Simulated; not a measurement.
**Input and output of a self-consistent single point for InAs (Fm-3m, 2 atoms in the cell) (unnamed code)**

Method of the run: LDA (PW92), default PAW files made with PBE (plane waves; the unnamed code).

This input was run:

Unnamed-code input:
```yaml
# InAs
crystal:
  lattice:
    - [0.000000, 2.891692, 2.891692]
    - [2.891692, 0.000000, 2.891692]
    - [2.891692, 2.891692, 0.000000]
  atoms:
    - { symbol: In, position: [0.500000, 0.500000, 0.500000] }
    - { symbol: As, position: [0.000000, 0.000000, 0.000000] }
basis:
  ecutwfc: 420.0
kpoints:
  mp_grid:
    grid: [10, 10, 10]
hamiltonian:
  xc: lda
  pseudopotentials:
    kind: paw
scf:
  occupations:
    method: gaussian
    width: 0.1
output:
  forces: true
  eigenvalues: true
  stress: true
```

The program printed (abridged):

```
WARN dft: RAYON_NUM_THREADS=1 ignored (pool sized by the plan → 1); use --threads N
Pseudopotentials: kind: paw
Pseudopotential: In, paw, valence charge 13
Pseudopotential: As, paw, valence charge 15
Crystal: 2 atoms, lattice volume = 48.360 Å³
Basis set: ecut = 420 eV, 941 PW (Γ)
Bands: 18, of which v1, the nominal top of the filled ones, is band 14 counted from 1 (13 counted from 0)
Symmetry: 48 space group operations
Space group: Fm-3m (ITA 225), of the structure as read, at distance tolerance 3.6e-5 Å
k-points: 47 of 1000
PAW frozen core: In, regenerated for the run's functional, and the local potential with it
PAW frozen core: As, regenerated for the run's functional, and the local potential with it
Initial density: superposition of atomic densities (neutral atoms: chi_scale 0, normalization atom), corrected by the library's trained network
Initial wavefunctions: pseudopotential atomic-orbital guess
Eigensolver: davidson
Functional: x = slater, c = lda
SCF iter   1: F=—  HF=-10230.917239 eV  |F-HF|=—  |Δ(HF+E_count)|=         —  Δρ=7.26e-3  dr2=1.85e-2  ethr=1.77e-3  ⟨swp⟩=5.5  Hψ=3950  notcnv=0
all-band conjugate gradients solve this SCF's bands
preconditioner: auto → Kerker (q_TF=auto, 2.491 Å⁻¹)
SCF iter   2: F=—  HF=-10230.911198 eV  |F-HF|=—  |Δ(HF+E_count)|=   6.04e-3  Δρ=4.03e-3  dr2=6.44e-3  ethr=6.61e-5  ⟨swp⟩=1.1  Hψ=1225  notcnv=0
SCF iter   3: F=—  HF=-10230.909288 eV  |F-HF|=—  |Δ(HF+E_count)|=   1.91e-3  Δρ=7.51e-4  dr2=3.90e-4  ethr=2.30e-5  ⟨swp⟩=2.0  Hψ=1138  notcnv=0
SCF iter   4: F=—  HF=-10230.909195 eV  |F-HF|=—  |Δ(HF+E_count)|=   9.33e-5  Δρ=2.81e-4  dr2=3.60e-5  ethr=1.39e-6  ⟨swp⟩=2.0  Hψ=1501  notcnv=0
SCF iter   5: F=—  HF=-10230.909177 eV  |F-HF|=—  |Δ(HF+E_count)|=   1.78e-5  Δρ=8.09e-5  dr2=3.48e-6  ethr=1.28e-7  ⟨swp⟩=2.0  Hψ=1459  notcnv=0
SCF iter   6: F=—  HF=-10230.909177 eV  |F-HF|=—  |Δ(HF+E_count)|=   5.04e-7  Δρ=2.18e-5  dr2=1.95e-7  ethr=1.24e-8  ⟨swp⟩=2.0  Hψ=1503  notcnv=0
SCF iter   7: F=-10230.909177 eV  HF=-10230.909177 eV  |F-HF|=9.51e-10  |Δ(HF+E_count)|=   6.52e-8  Δρ=4.27e-6  dr2=5.11e-9  ethr=3.57e-10  ⟨swp⟩=5.1  Hψ=3577  notcnv=0
SCF 1 converged in 7 iterations: F = -10230.909177 eV  dr2 = 5.11e-9
SCF converged after 7 iterations
Free energy (F): -10230.909177 eV
Harris-Foulkes:  -10230.909177 eV  (|F-HF|=9.51e-10)
Internal energy: -10230.905880 eV  (E = F + TS)
E sigma→0 (E₀):  -10230.907528 eV
Entropy (-TS):   -0.003297 eV (-1.648 meV/atom)
Fermi energy:    9.254193 eV
--- Per-component energies (eV) ---
  E_band       = -273.116761
  E_kinetic    = 345.416922
  E_local      = -2822.034657  (includes V_loc(G=0)·N_el)
  E_nonlocal   = -295.514357
  E_hartree    = 1377.070131
  E_xc         = -291.899938
  E_vxc        = -179.879483  (∫ρ·V_xc dr)
  E_paw        = -5768.360778  (= ΣΔE_a)
  E_vpaw       = -75.244984  (= ΣTr[D̂ρ^β])
  E_aug_tail   = 0.000036  (compensation charges beyond the density's cutoff)
  E_ewald      = -2777.943005
  E_core_change = 2.359766  (= ΣΔE_core)
  E_smearing   = -0.003297  (= −TS)
  E_closure    = -0.000000  (closes the sum)
  Σ components = -10230.909177   (vs F -10230.909177, Δ=0.00e0)
--- Forces (eV/Å), atoms counted from 1 ---
  atom   1  In     0.00000000    -0.00000000    -0.00000000
  atom   2  As    -0.00000000     0.00000000     0.00000000
  max |Σ_I F_I| component: 7.64e-29 eV/Å
--- Stress (GPa, compression-positive) ---
       -5.971809      -0.000000       0.000000
       -0.000000      -5.971809      -0.000000
        0.000000      -0.000000      -5.971809
  P = ⅓ Tr σ = -5.9718 GPa (-59.718 kbar)
  The stress holds the Pulay correction. Without it, at fixed plane waves, as pw.x and ABINIT print it: P = -5.9997 GPa
--- Band table (eV; the first three rows and the last of 47) ---
  k-point 0: bands = ["-25.9990", "-25.9990", "-25.9929", "-25.9929", "-25.9929", "-4.9536", "-4.9536", "-4.9317", "-4.9317", "-4.9317", "-2.7807", "8.2793", "9.0684", "9.0684", "9.0684", "16.5041", "16.5041", "16.5041"]
  k-point 1: bands = ["-25.9989", "-25.9989", "-25.9929", "-25.9928", "-25.9928", "-4.9573", "-4.9573", "-4.9318", "-4.9276", "-4.9276", "-2.6755", "7.1307", "9.0866", "9.0866", "10.0542", "15.4254", "15.7001", "15.7001"]
  k-point 2: bands = ["-25.9988", "-25.9988", "-25.9928", "-25.9927", "-25.9927", "-4.9690", "-4.9690", "-4.9326", "-4.9149", "-4.9149", "-2.3702", "5.6537", "9.1485", "9.1485", "10.9703", "14.4622", "14.5155", "14.5155"]
  k-point 46: bands = ["-25.9991", "-25.9984", "-25.9927", "-25.9922", "-25.9917", "-5.1494", "-4.9566", "-4.9316", "-4.8973", "-4.8559", "-0.3305", "4.5553", "5.3158", "6.0207", "10.6759", "13.9330", "15.2101", "16.9481"]
```

The run converged in 7 iterations.

This is the rock-salt form of InAs, a high-pressure phase; at ambient pressure InAs has the zinc-blende structure. The starting cell comes from a database of computed structures (which also holds hypothetical and non-ambient phases and stackings), without a prior relaxation at this level. Its lattice was rescaled by up to half a per cent. With a pressure of about -6 GPa the cell is away from its equilibrium volume at this level. The unnamed code's pressure includes its estimate of the finite-basis (Pulay) stress. The nominal valence and conduction bands overlap by about 2.5 eV on this mesh, so this rock-salt form is a metal at this level.
